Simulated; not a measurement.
We consider P3N5 (C2/c, No. 15; cell taken from a computed entry), described by PBE-D4 (PAW).

Run with plane-wave cutoff 500 eV, scalar-relativistic PAW data made under PBE.

Computed at the level's own relaxed cell.

Q: Predict the equilibrium volume per atom.

A: 
- equilibrium volume per atom: 12.33 Å³/atom

Note: the relaxation could not lower the start's symmetry, so the cell can be a saddle point above a distorted one.

Static lattice: no zero-point or thermal effects.

The result took very roughly 15 core-minutes.
